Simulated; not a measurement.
Given:

```
CELL_PARAMETERS angstrom
      4.62355     0.00000     0.00000
     -2.31177     4.00411     0.00000
      0.00000     0.00000     5.96637
ATOMIC_POSITIONS crystal
  Te 0.25127 0.00000 0.33333
  Te 0.00000 0.25127 0.66667
  Te 0.74873 0.74873 0.00000
```

No spin polarisation.

Computed with r2SCAN/PAW, without spin-orbit coupling, earlier PAW set. Γ-centred 8×8×6 mesh, Fermi–Dirac width 0.05 eV.

### Question
Predict the electron mass and band gap.

### Answer
The electron mass (principal values) comes out as 0.087, 0.11, 0.11 mₑ (at H) and the band gap is 0.48 eV.

Spin-orbit coupling, missing from the scalar runs, can matter with Te. The cells carry an imposed strain or load. Effective masses come from finite differences of ±0.01 Å⁻¹. Whether these cells are dynamically stable was not tested. The cell was made from Te (space group P3_121, No. 152; made of chains) by this change: uniaxial strain ε_zz = +1.05 %. No dispersion term is included, though the crystal is made of layers, chains or molecules, so its spacings can come out too wide.
